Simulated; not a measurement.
Start of a relaxation of Cu-slab on TiN(111), N-ended-slab (a run towards one local minimum of the spacing) (layers strained to one cell):

```yaml
crystal:
  lattice:
    - [5.23937, 0.00000, 0.00000]
    - [-2.61969, 4.53743, 0.00000]
    - [0.00000, 0.00000, 33.10400]
  atoms:
    - { symbol: N, position: [0.33333, 0.33333, 0.27187] }
    - { symbol: N, position: [0.66667, 0.00000, 0.27187] }
    - { symbol: N, position: [0.00000, 0.66667, 0.27187] }
    - { symbol: Ti, position: [0.33333, 0.00000, 0.30867] }
    - { symbol: Ti, position: [0.66667, 0.66667, 0.30867] }
    - { symbol: Ti, position: [0.00000, 0.33333, 0.30867] }
    - { symbol: N, position: [0.00000, 0.00000, 0.34547] }
    - { symbol: N, position: [0.33333, 0.66667, 0.34547] }
    - { symbol: N, position: [0.66667, 0.33333, 0.34547] }
    - { symbol: Ti, position: [0.33333, 0.33333, 0.38227] }
    - { symbol: Ti, position: [0.66667, 0.00000, 0.38227] }
    - { symbol: Ti, position: [0.00000, 0.66667, 0.38227] }
    - { symbol: N, position: [0.33333, 0.00000, 0.41907] }
    - { symbol: N, position: [0.66667, 0.66667, 0.41907] }
    - { symbol: N, position: [0.00000, 0.33333, 0.41907] }
    - { symbol: Ti, position: [0.00000, 0.00000, 0.45587] }
    - { symbol: Ti, position: [0.33333, 0.66667, 0.45587] }
    - { symbol: Ti, position: [0.66667, 0.33333, 0.45587] }
    - { symbol: N, position: [0.33333, 0.33333, 0.49267] }
    - { symbol: N, position: [0.66667, 0.00000, 0.49267] }
    - { symbol: N, position: [0.00000, 0.66667, 0.49267] }
    - { symbol: Cu, position: [0.33333, 0.16667, 0.54134] }
    - { symbol: Cu, position: [0.33333, 0.66667, 0.54134] }
    - { symbol: Cu, position: [0.83333, 0.16667, 0.54134] }
    - { symbol: Cu, position: [0.83333, 0.66667, 0.54134] }
    - { symbol: Cu, position: [0.50000, 0.50000, 0.60360] }
    - { symbol: Cu, position: [0.50000, 0.00000, 0.60360] }
    - { symbol: Cu, position: [0.00000, 0.50000, 0.60360] }
    - { symbol: Cu, position: [0.00000, 0.00000, 0.60360] }
    - { symbol: Cu, position: [0.66667, 0.33333, 0.66586] }
    - { symbol: Cu, position: [0.66667, 0.83333, 0.66586] }
    - { symbol: Cu, position: [0.16667, 0.33333, 0.66586] }
    - { symbol: Cu, position: [0.16667, 0.83333, 0.66586] }
    - { symbol: Cu, position: [0.33333, 0.16667, 0.72812] }
    - { symbol: Cu, position: [0.33333, 0.66667, 0.72812] }
    - { symbol: Cu, position: [0.83333, 0.16667, 0.72812] }
    - { symbol: Cu, position: [0.83333, 0.66667, 0.72812] }
```

All values below come from PBE+D3(BJ) (plane waves to 420 eV, PAW). No spin–orbit coupling; the runs are not spin-polarised. Its k-point mesh 7×7×1, Fermi–Dirac width 0.05 eV. A dipole correction is on.

Held fixed: the whole cell; x and y of atoms 30, 31, 32, 33, 34, 35, 36, 37 are held; free forces relaxed under 0.02 eV/Å.

### Question
What does it relax into, and how much energy is released?

### Answer
The energy falls by 5.375 eV, and the end has space group P3, which the start had and the run cannot lower; the largest move of an atom within the cell is 0.331 Å (N1).

```yaml
crystal:
  lattice:
    - [5.23937, 0.00000, 0.00000]
    - [-2.61969, 4.53743, 0.00000]
    - [0.00000, 0.00000, 33.10400]
  atoms:
    - { symbol: N, position: [0.33335, 0.33324, 0.28186] }
    - { symbol: N, position: [0.66676, 0.00011, 0.28186] }
    - { symbol: N, position: [0.99989, 0.66665, 0.28186] }
    - { symbol: Ti, position: [0.33329, 0.99957, 0.30465] }
    - { symbol: Ti, position: [0.66627, 0.66671, 0.30465] }
    - { symbol: Ti, position: [0.00043, 0.33373, 0.30465] }
    - { symbol: N, position: [0.00000, 0.00000, 0.35049] }
    - { symbol: N, position: [0.33333, 0.66667, 0.35046] }
    - { symbol: N, position: [0.66667, 0.33333, 0.35051] }
    - { symbol: Ti, position: [0.33332, 0.33214, 0.38413] }
    - { symbol: Ti, position: [0.66786, 0.00118, 0.38413] }
    - { symbol: Ti, position: [0.99882, 0.66668, 0.38413] }
    - { symbol: N, position: [0.33339, 0.00201, 0.42060] }
    - { symbol: N, position: [0.66862, 0.66661, 0.42060] }
    - { symbol: N, position: [0.99799, 0.33138, 0.42060] }
    - { symbol: Ti, position: [0.00000, 0.00000, 0.46164] }
    - { symbol: Ti, position: [0.33333, 0.66667, 0.45798] }
    - { symbol: Ti, position: [0.66667, 0.33333, 0.46165] }
    - { symbol: N, position: [0.33323, 0.34154, 0.48943] }
    - { symbol: N, position: [0.65846, 0.99168, 0.48943] }
    - { symbol: N, position: [0.00832, 0.66677, 0.48943] }
    - { symbol: Cu, position: [0.33312, 0.18348, 0.54207] }
    - { symbol: Cu, position: [0.33333, 0.66667, 0.53958] }
    - { symbol: Cu, position: [0.81652, 0.14964, 0.54207] }
    - { symbol: Cu, position: [0.85036, 0.66688, 0.54207] }
    - { symbol: Cu, position: [0.50600, 0.50834, 0.60146] }
    - { symbol: Cu, position: [0.49166, 0.99766, 0.60146] }
    - { symbol: Cu, position: [0.00234, 0.49400, 0.60146] }
    - { symbol: Cu, position: [0.00000, 0.00000, 0.60201] }
    - { symbol: Cu, position: [0.66667, 0.33333, 0.66174] }
    - { symbol: Cu, position: [0.66667, 0.83333, 0.66201] }
    - { symbol: Cu, position: [0.16667, 0.33333, 0.66201] }
    - { symbol: Cu, position: [0.16667, 0.83333, 0.66201] }
    - { symbol: Cu, position: [0.33333, 0.16667, 0.72211] }
    - { symbol: Cu, position: [0.33333, 0.66667, 0.72226] }
    - { symbol: Cu, position: [0.83333, 0.16667, 0.72211] }
    - { symbol: Cu, position: [0.83333, 0.66667, 0.72211] }
```
